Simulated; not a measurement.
The parent structure is Nb in the bcc (W type) structure (space group Im-3m, No. 229; a = 3.271 Å).

The values are results of an electronic-structure code, PBEsol, PAW, cutoff 420 eV, no SOC, not measurements.

One change was made to it. Results:

```
quantity                             base        after
-----------------------------  ----------  -----------
density                        8.81 g/cm³  17.00 g/cm³
shortest interatomic distance  5.354 bohr   5.371 bohr
```

Problem. Which change produced these results?
A) Nb → Ta
B) Nb → Hf
C) Nb → Sb
D) Nb → Be

Solution. A, Nb → Ta. For comparison, the density in the other runs: Nb → Sb gives 7.79 g/cm³; Nb → Be gives 1.93 g/cm³; Nb → Hf gives 13.94 g/cm³.

No phonon test of stability was made. For Sb and Be in this form, whether it has been made was not checked. The final runs are not spin-polarised. This is not the structure that Sb has at room temperature and ambient pressure. This is not the structure that Be has at room temperature and ambient pressure. This is not the structure that Hf has at room temperature and ambient pressure.
